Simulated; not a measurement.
Results of r²SCAN (plane waves, PAW) for Gd2SO2 (P-3m1, No. 164; start mp-4805).

Settings: plane-wave cutoff 560 eV, 12×12×6 k mesh (along the axes of the cell as run), Fermi–Dirac smearing 0.01 eV, spin-polarised start, scalar-relativistic PAW data made under PBE.

Cell (relaxed with PBEsol):

```xyz
5
Lattice="3.8178 0.0000 0.0000 -1.9089 3.3063 0.0000 0.0000 0.0000 6.5947" Properties=species:S:1:pos:R:3 pbc="T T T"
Gd     1.9089     1.1021     4.7433
Gd     0.0000     2.2042     1.8514
S      0.0000     0.0000     0.0000
O      0.0000     2.2042     4.1512
O      1.9089     1.1021     2.4435
```

What does this level give for the magnetic moment (largest site, within a sphere)?


- magnetic moment (largest site, within a sphere): 6.85 μB

Note: the magnetic order was assumed, not searched for or taken from measurement; the 4f shell is treated without U or exact exchange, so its levels and filling can be wrong; cell and atoms aren't relaxed at this level (largest force 0.08 eV/Å, pressure 4.0 GPa).

Moments are spin moments.

Spin–orbit coupling is not included.

Computing time: roughly 4 core-minutes.

A start named mp-… is a Materials Project structure, which can be a computed phase never made.
